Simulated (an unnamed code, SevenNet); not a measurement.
## SnO (model structure, started from the 6H type, P6₃mc, No. 186, 12 atoms in the cell): properties by level of theory

| level (code) | lattice constant a (Å) | lattice parameter c (Å) |
|---|---|---|
| SevenNet-0 | (withheld) | 22.990 |
| SevenNet-l3i5 | 3.732 | 22.016 |
| LDA (unnamed code) | 3.256 | 24.106 |
| PBE (unnamed code) | 3.359 | (withheld) |
| r²SCAN+rVV10 (unnamed code) | 3.277 | (withheld) |

**Question.** What belongs in the gaps?

**Answer.** 
- SevenNet-0, lattice constant a (Å): 3.461
- PBE (unnamed code), lattice parameter c (Å): 27.562
- r²SCAN+rVV10 (unnamed code), lattice parameter c (Å): 26.147

Caveats: the cell has another shape than the first-principles one, perhaps another minimum in the same group (SevenNet-l3i5); the cell moved over 20 % in volume from its start (SevenNet-l3i5). The unnamed code's density-functional and Hartree–Fock values are scalar-relativistic unless marked +SOC, with PAW data made under PBE.

Computed values are for the static lattice.

A model structure was made by putting elements into a prototype or built by hand; it is no filed structure, need not be a known phase, and can be a saddle point held by its symmetry.
